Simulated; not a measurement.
Take Na in the bcc (W type) structure (space group Im-3m, No. 229) as the base.

```yaml
crystal:
  lattice:
    - [-2.09826, 2.09826, 2.09826]
    - [2.09826, -2.09826, 2.09826]
    - [2.09826, 2.09826, -2.09826]
  atoms:
    - { symbol: Na, position: [0.00000, 0.00000, 0.00000] }
```

The other end (x = 1) is K in the bcc (W type) structure (space group Im-3m, No. 229): 73.74 Å³/atom, gap zero.

Method: PBE, PAW, 420 eV (no SOC).

For the base:

| Property | Value |
|---|---|
| Volume per atom | 36.95 Å³ |

Perturbation: K replaces 25.0 % of the Na, ordered in a cell of 4 atoms (starting symmetry Immm) and fully relaxed.

Tabulated Pauling electronegativity and covalent radius: Na 0.93, 1.66 Å; K 0.82, 2.03 Å.

Starting cell:

```
CELL_PARAMETERS angstrom
      0.00000     0.00000    -4.51922
     -4.51922     4.51922     0.00000
      6.77883     2.25961     2.25961
ATOMIC_POSITIONS crystal
  Na 0.00000 0.00000 0.00000
  Na 0.50000 0.50000 0.00000
  Na 0.25000 0.75000 0.50000
  K  0.75000 0.25000 0.50000
```

Predict the new mixing energy.

The mixing energy comes out as +0.02 eV/atom (to 0.01 eV only: unlike meshes or grids).

How does this affect the volume per atom?

The volume per atom grows by 8.22 Å³ (36.95 Å³ → 45.17 Å³).

These are small ordered cells, not random alloys; other orderings at the same x differ. Whether these cells are dynamically stable was not tested.
